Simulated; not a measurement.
Take BeSe in the zinc blende structure (space group F-43m, No. 216; a = 5.162 Å) as the base. Axes: x, y, z lie along the cube axes.

The values are results of r2SCAN (plane waves to 500 eV, PAW, scalar-relativistic without spin-orbit coupling), not measurements.

Before the change:

```
Quantity               Value
-------------------  -------
Smallest direct gap  5.04 eV
Band gap             3.12 eV
```

Modification: the cell is compressed by 0.55 % along z with no lateral relaxation, atoms relaxed at fixed cell.

Q: Predict the new smallest direct gap.

A: The smallest direct gap increases by 0.02 eV to 5.06 eV.

Q: How does this affect the stress?

A: The stress (xx, yy, zz, yz, xz, xy; compression positive) comes out as (0.30, 0.30, 0.76, 0.00, 0.00, 0.00) GPa.

Q: Predict the new band gap.

A: The band gap drops by 0.058 eV to 3.07 eV.

The cells carry an imposed strain or load. No phonon test of stability was made.

The program is a code for electronic structure.
